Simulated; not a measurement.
Pt: strain along the normal

Pt (fcc, Fm-3m, 15.667 Å³/atom at rest) under an equal strain ε in the (111) plane with the normal axis free, as in a coherent film. PBE in a plane-wave DFT program (PAW, default set), 420 eV, 28×28×28 Γ-centred mesh, Fermi-Dirac smearing 0.10 eV; ions are relaxed within the symmetry of each cell.

Here s stands for strain and y for normal strain.

| strain (%) | normal strain (%) |
|---|---|
| -2.50 | ? |
| -1.25 | 1.49 |
| -0.83 | 0.98 |
| -0.42 | 0.49 |
| 0.00 | 0.00 |
| 0.42 | -0.48 |
| 0.83 | -0.94 |
| 1.25 | -1.40 |

Fit y against s with a straight line, and predict the withheld value at s = -2.50.

Means: s 0, y 0.020. About the means, the sum of products is -5.6135 and the sum of squares of s is 4.8556; the slope is their ratio. Least squares gives y = 0.020 - 1.1561·s. Residuals (row less fit): 0.025, 0.000, -0.016, -0.020, -0.014, 0.000, 0.025; standard error 0.020 (degrees of freedom: 5). The slope, -1.16 ± 0.01, is the elastic response of the normal axis. At the withheld row, y = 0.020 - 1.1561 × (-2.50) = 2.910%. The calculation gives 3.04%, 0.130% above the prediction (2.9 % of the range of y in the table). The row lies outside the fitted rows, so this is an extrapolation. From the scatter of the fitted rows alone, a prediction at this place has a standard error of 0.032%, so the miss is 4.1 times that.

One order more, fitted to all 13 runs of the series, follows each within 0.01, so the miss is the next term of a smooth law. In a metal these values are sensitive to mesh and smearing; energies are taken to zero smearing, stresses follow the free energy. Rows are the converged runs of the series near zero and its far end; series whose fitted rows scatter by over a few per cent of the range, as at a crossing or softening among them, aren't shown in this form. Most that stay on the fit to the last digits aren't either.
